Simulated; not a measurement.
A stack in vacuum: Ru-slab (2×2) on MoS2 (√3×√3), started at parallel, no shift (MoS2 trigonal-prismatic (1H); layers strained to one cell); the local minimum reached from a spacing of 2.9 Å, and another start can end elsewhere.

All values below come from PBE+D3(BJ) (plane waves to 420 eV, PAW). No spin–orbit coupling; the runs are not spin-polarised. Its k-point mesh 9×9×1, Fermi–Dirac width 0.05 eV. A dipole correction is on.

Task: Predict its spacing, binding and band alignment.

Result: The gap between facing atomic planes is 2.22 Å and the step of the vacuum level across the stack (top less bottom) comes out as +0.11 eV. The interaction energy of the frozen layers is -126.8 meV/Å² and the interaction energy without the D3 term at this geometry is -49.6 meV/Å². The work functions of the lower and upper faces comes out as 4.78 and 4.88 eV, the estimate of the barrier from a rigid shift of the sheet's edges is withheld, since binding this strong or this close can mix the sheet's bands with the metal's and the work function of the free Ru-slab face is 5.02 eV. The electron barrier by the Schottky–Mott rule, from the layers frozen as in the stack comes out as 0.93 eV.
